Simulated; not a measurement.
A structure of Pb-slab on GaS (a run towards one local minimum of the spacing) (with S of the lower layer towards Pb of the upper; layers strained to one cell) off equilibrium:

```yaml
crystal:
  lattice:
    - [3.59134, 0.00000, 0.00000]
    - [-1.79567, 3.11019, 0.00000]
    - [0.00000, 0.00000, 34.13100]
  atoms:
    - { symbol: S, position: [0.66667, 0.33333, 0.26369] }
    - { symbol: Ga, position: [0.33333, 0.66667, 0.29563] }
    - { symbol: Ga, position: [0.33333, 0.66667, 0.36770] }
    - { symbol: S, position: [0.66667, 0.33333, 0.39964] }
    - { symbol: Pb, position: [0.00000, 0.00000, 0.48460] }
    - { symbol: Pb, position: [0.66667, 0.33333, 0.56851] }
    - { symbol: Pb, position: [0.33333, 0.66667, 0.65241] }
    - { symbol: Pb, position: [0.00000, 0.00000, 0.73631] }
```

Computed with PBE (plane waves to 420 eV, PAW). Scalar-relativistic, without spin–orbit coupling. Its k-point mesh 15×15×1, Fermi–Dirac width 0.05 eV. A dipole correction is on.

Task: What forces act on the atoms (eV/Å, in the order given)?

Result: 
```tsv
atom	Fx	Fy	Fz
S1	0.000	0.000	-0.097
Ga2	0.000	0.000	0.019
Ga3	0.000	0.000	-0.310
S4	0.000	0.000	0.059
Pb5	0.000	0.000	0.425
Pb6	0.000	0.000	-0.175
Pb7	0.000	0.000	0.189
Pb8	0.000	0.000	-0.110
```
